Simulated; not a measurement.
Fluorite HgF2 was calculated with PBE-D3(BJ) (PAW).

Settings: plane-wave cutoff 500 eV, scalar-relativistic PAW data made under PBE.

Computed at the level's own relaxed cell.

Q: Predict the volume per atom and lattice parameter a.

A: 
* **volume per atom**: 14.69 Å³/atom
* **lattice parameter a**: 5.608 Å

Spin–orbit coupling is not included; it can shift volumes and moduli of such heavy elements.

The computed numbers hold no vibrational or temperature effects.
